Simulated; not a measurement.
Start of a relaxation of Ir-slab on TaN(111), Ta-ended-slab (a run towards one local minimum of the spacing) (layers strained to one cell):

```yaml
crystal:
  lattice:
    - [5.22033, 0.00000, 0.00000]
    - [-2.61017, 4.52094, 0.00000]
    - [0.00000, 0.00000, 34.92300]
  atoms:
    - { symbol: Ta, position: [0.33333, 0.33333, 0.25771] }
    - { symbol: Ta, position: [0.66667, 0.00000, 0.25771] }
    - { symbol: Ta, position: [0.00000, 0.66667, 0.25771] }
    - { symbol: N, position: [0.33333, 0.00000, 0.29408] }
    - { symbol: N, position: [0.66667, 0.66667, 0.29408] }
    - { symbol: N, position: [0.00000, 0.33333, 0.29408] }
    - { symbol: Ta, position: [0.00000, 0.00000, 0.33045] }
    - { symbol: Ta, position: [0.33333, 0.66667, 0.33045] }
    - { symbol: Ta, position: [0.66667, 0.33333, 0.33045] }
    - { symbol: N, position: [0.33333, 0.33333, 0.36682] }
    - { symbol: N, position: [0.66667, 0.00000, 0.36682] }
    - { symbol: N, position: [0.00000, 0.66667, 0.36682] }
    - { symbol: Ta, position: [0.33333, 0.00000, 0.40319] }
    - { symbol: Ta, position: [0.66667, 0.66667, 0.40319] }
    - { symbol: Ta, position: [0.00000, 0.33333, 0.40319] }
    - { symbol: N, position: [0.00000, 0.00000, 0.43956] }
    - { symbol: N, position: [0.33333, 0.66667, 0.43956] }
    - { symbol: N, position: [0.66667, 0.33333, 0.43956] }
    - { symbol: Ta, position: [0.33333, 0.33333, 0.47593] }
    - { symbol: Ta, position: [0.66667, 0.00000, 0.47593] }
    - { symbol: Ta, position: [0.00000, 0.66667, 0.47593] }
    - { symbol: Ir, position: [0.33333, 0.16667, 0.55184] }
    - { symbol: Ir, position: [0.33333, 0.66667, 0.55184] }
    - { symbol: Ir, position: [0.83333, 0.16667, 0.55184] }
    - { symbol: Ir, position: [0.83333, 0.66667, 0.55184] }
    - { symbol: Ir, position: [0.16667, 0.83333, 0.61533] }
    - { symbol: Ir, position: [0.16667, 0.33333, 0.61533] }
    - { symbol: Ir, position: [0.66667, 0.83333, 0.61533] }
    - { symbol: Ir, position: [0.66667, 0.33333, 0.61533] }
    - { symbol: Ir, position: [0.00000, 0.00000, 0.67881] }
    - { symbol: Ir, position: [0.00000, 0.50000, 0.67881] }
    - { symbol: Ir, position: [0.50000, 0.00000, 0.67881] }
    - { symbol: Ir, position: [0.50000, 0.50000, 0.67881] }
    - { symbol: Ir, position: [0.33333, 0.16667, 0.74229] }
    - { symbol: Ir, position: [0.33333, 0.66667, 0.74229] }
    - { symbol: Ir, position: [0.83333, 0.16667, 0.74229] }
    - { symbol: Ir, position: [0.83333, 0.66667, 0.74229] }
```

These are PBE+D3(BJ) (plane waves to 420 eV, PAW) values and carry that method's errors. Spin–orbit coupling is left out; the runs are not spin-polarised. Its k-point mesh 7×7×1, Fermi–Dirac width 0.05 eV. A dipole correction is on.

Held fixed: the whole cell; x and y of atoms 30, 31, 32, 33, 34, 35, 36, 37 are held; free forces relaxed under 0.02 eV/Å.

**Question.** What does it relax into, and how much energy is released?

**Answer.** The energy falls by 2.107 eV, and the end has space group P3, which the start had and the run cannot lower; the largest move of an atom within the cell is 0.305 Å (Ir23).

```yaml
crystal:
  lattice:
    - [5.22033, 0.00000, 0.00000]
    - [-2.61017, 4.52094, 0.00000]
    - [0.00000, 0.00000, 34.92300]
  atoms:
    - { symbol: Ta, position: [0.33035, 0.33255, 0.25652] }
    - { symbol: Ta, position: [0.66745, 0.99781, 0.25652] }
    - { symbol: Ta, position: [0.00219, 0.66965, 0.25652] }
    - { symbol: N, position: [0.34256, 0.01631, 0.29302] }
    - { symbol: N, position: [0.67375, 0.65744, 0.29302] }
    - { symbol: N, position: [0.98369, 0.32625, 0.29302] }
    - { symbol: Ta, position: [0.00000, 0.00000, 0.33166] }
    - { symbol: Ta, position: [0.33333, 0.66667, 0.32589] }
    - { symbol: Ta, position: [0.66667, 0.33333, 0.33560] }
    - { symbol: N, position: [0.32082, 0.35080, 0.36725] }
    - { symbol: N, position: [0.64920, 0.97002, 0.36725] }
    - { symbol: N, position: [0.02998, 0.67918, 0.36725] }
    - { symbol: Ta, position: [0.34434, 0.01963, 0.40486] }
    - { symbol: Ta, position: [0.67528, 0.65566, 0.40486] }
    - { symbol: Ta, position: [0.98037, 0.32472, 0.40486] }
    - { symbol: N, position: [0.00000, 0.00000, 0.44415] }
    - { symbol: N, position: [0.33333, 0.66667, 0.43952] }
    - { symbol: N, position: [0.66667, 0.33333, 0.44643] }
    - { symbol: Ta, position: [0.33257, 0.34257, 0.48128] }
    - { symbol: Ta, position: [0.65743, 0.99000, 0.48128] }
    - { symbol: Ta, position: [0.01000, 0.66743, 0.48128] }
    - { symbol: Ir, position: [0.33424, 0.15836, 0.54822] }
    - { symbol: Ir, position: [0.33333, 0.66667, 0.54312] }
    - { symbol: Ir, position: [0.84164, 0.17588, 0.54822] }
    - { symbol: Ir, position: [0.82412, 0.66576, 0.54822] }
    - { symbol: Ir, position: [0.16289, 0.82886, 0.61354] }
    - { symbol: Ir, position: [0.17114, 0.33403, 0.61354] }
    - { symbol: Ir, position: [0.66597, 0.83711, 0.61354] }
    - { symbol: Ir, position: [0.66667, 0.33333, 0.61364] }
    - { symbol: Ir, position: [0.00000, 0.00000, 0.67770] }
    - { symbol: Ir, position: [0.00000, 0.50000, 0.67835] }
    - { symbol: Ir, position: [0.50000, 0.00000, 0.67835] }
    - { symbol: Ir, position: [0.50000, 0.50000, 0.67835] }
    - { symbol: Ir, position: [0.33333, 0.16667, 0.74227] }
    - { symbol: Ir, position: [0.33333, 0.66667, 0.74271] }
    - { symbol: Ir, position: [0.83333, 0.16667, 0.74227] }
    - { symbol: Ir, position: [0.83333, 0.66667, 0.74227] }
```
